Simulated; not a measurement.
## What B vacancy, symmetric start does to BP

Take an 8-atom supercell of BP in the zinc blende structure (space group F-43m, No. 216; a = 4.520 Å) at its relaxed geometry as the base.

Modification: one B atom is removed, atoms relaxed at fixed cell.

All numbers come from PBEsol, no spin-orbit coupling, earlier PAW set. k-mesh 5×5×5 (Γ-centred); smearing 0.01 eV (Fermi–Dirac).

```csv
quantity,base,changed,shift
pressure,0.0 GPa,-4.0 GPa,-4.0 GPa
energy gained by relaxation,–,0.00 eV,–
mean distance from the defect site to its nearest host atoms,196 pm,196 pm,0 pm
```

The magnetic state is the one reached from the starting moments; the real material's order can differ, and small cells can't hold many antiferromagnetic ones. In so small a cell the defect repeats every few ångströms: this is an ordered compound, not a dilute defect. The mesh was chosen for an insulator and is coarse for the gapless case. The defect started on the symmetric site and kept its symmetry, so it may sit on a saddle. The defect cell is spin-polarised and ends with 0.3 μB, a fractional moment that hangs on the mesh and smearing.
